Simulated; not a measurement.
## Worked example: self-consistent single point of CdGeO₃ (R-3, 10 atoms in the cell) in the unnamed code

Method: revPBE, default PAW files made with PBE (plane waves; the unnamed code).

Input as run:

Unnamed-code input:
```yaml
crystal:
  lattice:
    - [2.59720500, 1.49949700, 5.08564300]
    - [-2.59720500, 1.49949700, 5.08564300]
    - [0.00000000, -2.99899400, 5.08564300]
  atoms:
    - { symbol: Cd, position: [0.63257000, 0.63257000, 0.63257000] }
    - { symbol: Cd, position: [0.36743000, 0.36743000, 0.36743000] }
    - { symbol: Ge, position: [0.84046300, 0.84046300, 0.84046300] }
    - { symbol: Ge, position: [0.15953700, 0.15953700, 0.15953700] }
    - { symbol: O, position: [0.03495000, 0.43968000, 0.81225000] }
    - { symbol: O, position: [0.96505000, 0.56032000, 0.18775000] }
    - { symbol: O, position: [0.81225000, 0.03495000, 0.43968000] }
    - { symbol: O, position: [0.18775000, 0.96505000, 0.56032000] }
    - { symbol: O, position: [0.43968000, 0.81225000, 0.03495000] }
    - { symbol: O, position: [0.56032000, 0.18775000, 0.96505000] }
basis:
  ecutwfc: 30.9 Ry
kpoints:
  mp_grid: { grid: [4, 4, 4] }
hamiltonian:
  xc: revpbe
  pseudopotentials: { kind: paw }
scf:
  occupations: { method: fixed }
output:
  forces: true
  eigenvalues: true
  stress: true
```

Output, abridged:

```
WARN dft: RAYON_NUM_THREADS=1 ignored (pool sized by the plan → 1); use --threads N
Pseudopotentials: kind: paw
Pseudopotential: Cd, paw, valence charge 20
Pseudopotential: Ge, paw, valence charge 14
Pseudopotential: O, paw, valence charge 6
Crystal: 10 atoms, lattice volume = 118.836 Å³
Basis set: ecut = 420.4159175005146 eV, 2321 PW (Γ), exchange–correlation on 80×80×80 points (8 copies of the dense FFT grid, shifted against one another)
Bands: 63, of which v1, the nominal top of the filled ones, is band 52 counted from 1 (51 counted from 0)
Symmetry: 6 space group operations
Space group: R-3 (ITA 148), of the structure as read, at distance tolerance 4.9e-5 Å
k-points: 14 of 64
PAW frozen core: Cd, regenerated for the run's functional, and the local potential with it
PAW frozen core: Ge, regenerated for the run's functional, and the local potential with it
PAW frozen core: O, regenerated for the run's functional, and the local potential with it
Initial density: superposition of atomic densities (neutral atoms: chi_scale 0, normalization atom), corrected by the library's trained network
Initial wavefunctions: pseudopotential atomic-orbital guess
Eigensolver: davidson
Functional: x = revpbe(κ = 1.245, μ = 0.2195149727645171), c = pbe(β = 0.06672455060314922)
SCF iter   1: F=—  HF=-28530.065320 eV  |F-HF|=—  |Δ(HF+E_count)|=         —  Δρ=3.45e-3  dr2=1.12e-2  ethr=1.77e-3  ⟨swp⟩=4.8  Hψ=2651  notcnv=0  defer=122
all-band conjugate gradients solve this SCF's bands
preconditioner: auto → Resta (q_TF=auto, 2.668 Å⁻¹)
SCF iter   2: F=—  HF=-28530.063839 eV  |F-HF|=—  |Δ(HF+E_count)|=   1.48e-3  Δρ=1.57e-3  dr2=1.80e-3  ethr=1.08e-5  ⟨swp⟩=2.0  Hψ=1666  notcnv=0  defer=126
SCF iter   3: F=—  HF=-28530.064156 eV  |F-HF|=—  |Δ(HF+E_count)|=   3.17e-4  Δρ=5.71e-4  dr2=3.93e-4  ethr=1.73e-6  ⟨swp⟩=2.9  Hψ=1194  notcnv=0  defer=126
SCF iter   4: F=—  HF=-28530.064260 eV  |F-HF|=—  |Δ(HF+E_count)|=   1.04e-4  Δρ=1.75e-4  dr2=3.11e-5  ethr=3.77e-7  ⟨swp⟩=2.0  Hψ=1167  notcnv=0  defer=98
SCF iter   5: F=—  HF=-28530.064270 eV  |F-HF|=—  |Δ(HF+E_count)|=   1.07e-5  Δρ=7.45e-5  dr2=6.40e-6  ethr=2.99e-8  ⟨swp⟩=2.0  Hψ=1403  notcnv=0  defer=95
SCF iter   6: F=—  HF=-28530.064285 eV  |F-HF|=—  |Δ(HF+E_count)|=   1.42e-5  Δρ=2.52e-5  dr2=8.09e-7  ethr=6.15e-9  ⟨swp⟩=2.0  Hψ=1403  notcnv=0  defer=95
SCF iter   7: F=-28530.064286 eV  HF=-28530.064286 eV  |F-HF|=2.11e-7  |Δ(HF+E_count)|=   1.19e-6  Δρ=7.74e-6  dr2=8.41e-8  ethr=9.62e-11  ⟨swp⟩=9.4  Hψ=4932  notcnv=0
SCF 1 converged in 7 iterations: F = -28530.064286 eV  dr2 = 8.41e-8
SCF converged after 7 iterations
Free energy (F): -28530.064286 eV
Harris-Foulkes:  -28530.064286 eV  (|F-HF|=2.11e-7)
Internal energy: -28530.064286 eV  (E = F + TS)
E sigma→0 (E₀):  -28530.064286 eV
Fermi energy:    9.242258 eV
--- Per-component energies (eV) ---
  E_band       = -1043.692826
  E_kinetic    = 2287.028687
  E_local      = -12532.026815  (includes V_loc(G=0)·N_el)
  E_nonlocal   = 1203.967117
  E_hartree    = 5538.036852
  E_xc         = -946.056137
  E_vxc        = -1134.475769  (∫ρ·V_xc dr)
  E_paw        = -13198.013446  (= ΣΔE_a)
  E_vpaw       = -1944.262682  (= ΣTr[D̂ρ^β])
  E_aug_tail   = 0.015534  (compensation charges beyond the density's cutoff)
  E_ewald      = -10882.501180
  E_core_change = -0.514898  (= ΣΔE_core)
  E_smearing   = -0.000000  (= −TS)
  E_closure    = 0.000000  (closes the sum)
  Σ components = -28530.064286   (vs F -28530.064286, Δ=0.00e0)
--- Forces (eV/Å), atoms counted from 1 ---
  atom   1  Cd     0.00000000    -0.00000000    -0.05788343
  atom   2  Cd    -0.00000000     0.00000000     0.05788343
  atom   3  Ge    -0.00000000    -0.00000000    -0.02412828
  atom   4  Ge     0.00000000     0.00000000     0.02412828
  atom   5  O      0.03726013     0.03932915    -0.05725951
  atom   6  O     -0.03726013    -0.03932915     0.05725951
  atom   7  O     -0.05269011     0.01260364    -0.05725951
  atom   8  O      0.05269011    -0.01260364     0.05725951
  atom   9  O      0.01542998    -0.05193279    -0.05725951
  atom  10  O     -0.01542998     0.05193279     0.05725951
  max |Σ_I F_I| component: 2.08e-17 eV/Å
--- Stress (GPa, compression-positive) ---
        2.250839      -0.000001      -0.000000
        0.000001       2.250839       0.000000
       -0.000000       0.000000       2.433120
  P = ⅓ Tr σ = 2.3116 GPa (23.116 kbar)
  The stress holds the Pulay correction. Without it, at fixed plane waves, as pw.x and ABINIT print it: P = 1.7414 GPa
--- Band table (eV; the first three rows and the last of 14) ---
  k-point 0: bands = ["-90.6089", "-90.6078", "-51.7123", "-51.7122", "-51.7122", "-51.7114", "-51.7026", "-51.7026", "-14.0661", "-14.0661", "-13.9984", "-13.9984", "-13.8856", "-13.8638", "-13.8638", "-13.8433", "-13.8433", "-13.8426", "-9.5489", [...]
  k-point 1: bands = ["-90.6087", "-90.6079", "-51.7132", "-51.7126", "-51.7125", "-51.7095", "-51.7033", "-51.7023", "-14.0924", "-14.0778", "-13.9828", "-13.9685", "-13.8881", "-13.8787", "-13.8708", "-13.8431", "-13.8356", "-13.8334", "-9.3227", [...]
  k-point 2: bands = ["-90.6085", "-90.6081", "-51.7134", "-51.7130", "-51.7128", "-51.7078", "-51.7043", "-51.7020", "-14.1099", "-14.0869", "-13.9676", "-13.9444", "-13.8959", "-13.8932", "-13.8724", "-13.8439", "-13.8303", "-13.8263", "-8.8994", [...]
  k-point 13: bands = ["-90.6089", "-90.6078", "-51.7122", "-51.7122", "-51.7122", "-51.7116", "-51.7026", "-51.7026", "-14.0656", "-14.0656", "-13.9986", "-13.9986", "-13.8855", "-13.8639", "-13.8639", "-13.8433", "-13.8433", "-13.8428", "-9.4211", [...]
```

The run converged in 7 iterations.

The starting cell comes from a database of computed structures (which also holds hypothetical and non-ambient phases and stackings), without a prior relaxation at this level. The unnamed code's pressure includes its estimate of the finite-basis (Pulay) stress. Without the estimate this run gives 1.74 GPa. Another mesh or the band path of this cell gives a smaller gap, so this value is not converged in the mesh.
